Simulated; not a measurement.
Consider a (111) superlattice of 1 double layers of GaAs and 11 of InAs (both in the zinc blende type), in-plane lattice that of InAs; the cell holds Ga1As12In11.

Level of theory: PBE (plane waves to 420 eV, PAW). Spin–orbit coupling is left out; PBE gaps are too small against experiment. Its k-point mesh 9×9×1, Fermi–Dirac width 0.01 eV.

Task: Predict its period and gap.

Result: 
- period: 42.50 Å
- in-plane lattice vector: 4.375 Å
- strain of bulk GaAs held on this lattice, in plane and along the normal: +7.69 %, then -2.88 %
- PBE gap of the superlattice over the mesh and listed points off it: under 0.05 eV, a closing that PBE's small gaps can cause
